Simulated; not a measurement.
Consider the following.

```yaml
crystal:
  lattice:
    - [7.53950, 0.00000, 0.00000]
    - [0.00000, 10.66246, 0.00000]
    - [3.76975, 5.33123, 3.86887]
  atoms:
    - { symbol: Rb, position: [0.50000, 0.25071, 0.00000] }
    - { symbol: Rb, position: [0.50000, 0.74929, 0.00000] }
    - { symbol: Li, position: [0.00000, 0.50000, 0.00000] }
    - { symbol: Tl, position: [0.00000, 0.00000, 0.00000] }
    - { symbol: Br, position: [0.49466, 0.74857, 0.50286] }
    - { symbol: Br, position: [0.50534, 0.25143, 0.49714] }
    - { symbol: Br, position: [0.00249, 0.74857, 0.50286] }
    - { symbol: Br, position: [0.99751, 0.25143, 0.49714] }
    - { symbol: Br, position: [0.00000, 0.25510, 0.00000] }
    - { symbol: Br, position: [0.00000, 0.74490, 0.00000] }
```

No spin polarisation.

The values are results of PBEsol, without spin-orbit coupling, earlier PAW set, not measurements. Γ-centred 6×6×6 mesh, Fermi–Dirac width 0.05 eV.

Q: Predict the band gap, valence-band top at Γ and pressure.

A: 
* **Band gap**: 0.56 eV
* **Valence-band top at Γ (three highest levels, from the VBM)**: 0.00, -0.02, -0.03 eV
* **Pressure (mean of the normal stresses, compression positive)**: 0.35 GPa

Spin-orbit coupling, missing from the scalar runs, can matter with Tl. The cells carry an imposed strain or load. No phonon test of stability was made. The cell was made from Rb2LiTlBr6 (space group Fm-3m, No. 225; a cell from a computed database, its experimental status unchecked) by this change: biaxial strain −1.40 %, plane normal [110], relaxed out of plane.
